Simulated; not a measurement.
For GaAs in the zinc blende structure at 925 K, the quasi-harmonic free energy with the program, LDA functional, plane-wave PAW gives a volume expansion coefficient α_V = 14.94 × 10⁻⁶ K⁻¹, an isothermal bulk modulus B_T = 87.0 GPa, a molar volume V_m = 25.304 cm³/mol and C_V = 49.45 J/(mol K). Dynamical quadrupoles are not included, which affects long acoustic waves in this non-centrosymmetric crystal. The pressure is 5 GPa. The structure is held there; whether it is the stable one at that pressure was not tested.

Work out the Grüneisen parameter, C_P and the adiabatic bulk modulus.

γ = α_V B_T V_m / C_V = 0.67. C_P − C_V = α_V² B_T V_m T = 0.45 J/(mol K), so C_P = 49.91 J/(mol K). B_S = B_T C_P/C_V = B_T (1 + α_V γ T) = 87.8 GPa.
